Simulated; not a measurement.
DFT, PBE, plane waves, the program's default PAW files: SiB6, long cell, atoms displaced (from the phase in space group 221, mp-7700) (B42Si7), 49 atoms. Basis and mesh were picked for this test and aren't claimed converged.

```yaml
cell: 4.13, 4.13, 28.93 Å; 90, 90, 90°
distance_to_the_nearest_atom: 1.63 to 2.96 Å
task: single point
k mesh: 4×4×1
hamiltonian.xc: pbe
kind_of_files: paw
scf.occupations.method: fermi_dirac
scf.occupations.width: 0.05 eV
output.forces: true
binding of workers (--pin): off
k-point pools (--kpoint-pools): 1
memory maximum (--max-ram): 8GiB
accuracy: medium (default)
basis.precision: auto (default)
basis.xc_grid: 2 (default)
scf.eigensolver.kind: auto (default)
scf.convergence.dr2_threshold: 4.94388e-07 (default)
scf.lower_state_search: light (default)
k-points after symmetry: 10
bands_at_the_start: 126
electrons: 154
plane waves at Γ: 9609
cutoff (eV): 420
FFT grid: 30×30×200
symmetry_operations: 1
```

Settings of this run: scf.mixing.algorithm = anderson, scf.mixing.preconditioner = auto, scf.mixing.ndim = 1, scf.algorithm = auto; 4 threads.

| iteration | dr2 (eV) | Hψ |
|---|---|---|
| 1 | 1.93e-1 | 5680 |
| 2 | 7.62e-2 | 1460 |
| 3 | 3.85e-2 | 958 |
| 4 | 2.38e-2 | 958 |
| 5 | 1.62e-2 | 958 |
| 6 | 1.15e-2 | 958 |
| 7 | 8.37e-3 | 958 |
| 8 | 6.17e-3 | 958 |
| 9 | 4.58e-3 | 958 |
| 10 | 3.42e-3 | 958 |
| 11 | 2.56e-3 | 958 |
| 12 | 1.92e-3 | 958 |
| 13 | 1.45e-3 | 958 |
| 14 | 1.09e-3 | 958 |
| … | … | … |
| 22 | 1.16e-4 | 958 |
| 23 | 8.80e-5 | 958 |
| 24 | 6.66e-5 | 958 |
| 25 | 5.05e-5 | 958 |
| 26 | 3.82e-5 | 958 |
| 27 | 2.90e-5 | 958 |
| 28 | 2.20e-5 | 958 |
| 29 | 1.67e-5 | 958 |
| … | … | … |
| 35 | 3.16e-6 | 958 |
| 36 | 2.40e-6 | 958 |
| 37 | 1.82e-6 | 958 |
| 38 | 1.38e-6 | 958 |
| 39 | 1.05e-6 | 958 |
| 40 | 7.96e-7 | 958 |
| 41 | 6.04e-7 | 958 |
| 42 | 4.59e-7 | 1831 |

It converged after 42 SCF iterations (all cycles of the run, searches included).

### Question
Which change of one setting makes this cycle converge in far fewer steps?

### Answer
One answer among several that fit: scf.mixing.ndim = not set (10 SCF iterations (all cycles of the run, searches included)) or scf.mixing.ndim = 16 (10 SCF iterations (all cycles of the run, searches included)) or scf.mixing.ndim = 4 (11 SCF iterations (all cycles of the run, searches included)), all else kept. With more settings changed, the fewest of all runs of this system: scf.mixing.algorithm = auto (default), scf.mixing.ndim = not set, scf.algorithm = direct_min (5). The first change moves the result by: energy under 0.001 meV/atom, forces (largest component) 0.14 meV/Å. Counts are of single runs.

Keys are those of the program.
